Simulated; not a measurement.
H interstitial started on C in metastable 2H silicon carbide (start: bound to C, open side; 96-site cell, 2×2×2 shifted sampling). These are PBE, PAW (plane waves to 420 eV) values and carry that method's errors. Total energies of the localised charge states, counted from that of charge +1, and their image corrections (point charge with alignment); the host's valence-band maximum lies at 9.434 eV on the cells' energy zero and its gap is 2.31 eV.

| charge | moment (μB) | E − E(first) (eV) | correction (eV) |
|---|---|---|---|
| +1 | not spin-polarised | 0.000 | 0.209 |
| 0 | 1.0 | 11.261 | 0.001 |
| −1 | not spin-polarised | 21.251 | 0.163 |

Derive the transition levels above the valence-band maximum and say which of them are thermodynamic.

A level is the Fermi energy at which two charges have equal formation energy: ε(q/q′) = [E(q′) + corr(q′) − E(q) − corr(q)] / (q − q′) − E_VBM.
ε(+1/0) = [(11.261 + 0.001) − (0.000 + 0.209)] / 1 − 9.434 = 1.62 eV
ε(0/−1) = [(21.251 + 0.163) − (11.261 + 0.001)] / 1 − 9.434 = 0.72 eV
Charge 0 lies above the lower envelope where its neighbours cross, so the level that counts is ε(+1/−1) = [(21.251 + 0.163) − (0.000 + 0.209)] / 2 − 9.434 = 1.17 eV.
Thermodynamic levels at least 0.1 eV inside the gap: (+1/−1) at 1.17 eV. They hold to tenths of an eV in this cell. Only the charges listed were compared. The geometries come from one start. Flagged in the runs: a host whose relaxation on this sampling wasn't shown to rest.
